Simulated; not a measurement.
Start of a relaxation of (Hf,Y)(O,F)O alloy cell HfY3F3O5 (baddeleyite start), prepared with a machine-learned potential:

```
CELL_PARAMETERS angstrom
      4.63539     0.00012     5.52516
     -5.56224     5.46253    -0.03448
     -5.54403    -5.44443    -0.04937
ATOMIC_POSITIONS crystal
  Hf 0.71901 0.94015 0.46591
  Y  0.72016 0.46547 0.98475
  Y  0.29761 0.56101 0.02826
  Y  0.28623 0.05547 0.52892
  Y  0.77528 0.01823 0.04600
  Y  0.78738 0.52678 0.54386
  Y  0.19455 0.46774 0.43146
  Hf 0.21728 0.96451 0.94051
  O  0.96679 0.11574 0.38790
  O  0.00852 0.66300 0.89264
  O  0.01408 0.35608 0.10101
  O  0.00895 0.87629 0.62189
  O  0.52821 0.63945 0.37083
  O  0.48381 0.09075 0.86628
  O  0.48022 0.91292 0.16154
  O  0.48472 0.37825 0.62256
  F  0.38773 0.82065 0.51287
  F  0.33143 0.28049 0.98816
  O  0.62980 0.69591 0.00326
  F  0.66286 0.17437 0.52563
  F  0.12861 0.48433 0.69081
  F  0.15841 0.01893 0.17899
  F  0.86010 0.99228 0.79430
  O  0.86825 0.50119 0.31167
```

Level of theory: PBE (plane waves to 420 eV, PAW). No spin–orbit coupling. Its k-point mesh 4×4×4, Fermi–Dirac width 0.01 eV.

Held fixed: nothing of the cell; free forces relaxed under 0.03 eV/Å.

**Question.** What does it relax into, and how much energy is released?

**Answer.** The energy falls by 0.044 eV, and the end has space group P1.

```
CELL_PARAMETERS angstrom
      4.61627    -0.00194     5.52024
     -5.54804     5.43072    -0.02915
     -5.54039    -5.42337    -0.03116
ATOMIC_POSITIONS crystal
  Hf 0.71684 0.93997 0.46450
  Y  0.72266 0.46593 0.98681
  Y  0.29675 0.56158 0.02860
  Y  0.28499 0.05387 0.52916
  Y  0.77100 0.01694 0.04491
  Y  0.78774 0.52767 0.54374
  Y  0.19460 0.46634 0.43254
  Hf 0.21516 0.96514 0.94053
  O  0.96711 0.11479 0.38469
  O  0.00819 0.66189 0.89131
  O  0.01438 0.35779 0.10382
  O  0.00749 0.87597 0.62157
  O  0.52739 0.63790 0.36923
  O  0.48235 0.09213 0.86472
  O  0.47998 0.90969 0.15709
  O  0.48435 0.37598 0.62175
  F  0.39805 0.82161 0.52417
  F  0.34978 0.28690 0.00863
  O  0.62241 0.69443 0.99313
  F  0.64837 0.17227 0.50627
  F  0.11527 0.46578 0.69022
  F  0.15164 0.00928 0.17875
  F  0.87258 0.01044 0.79744
  O  0.88091 0.51570 0.31644
```
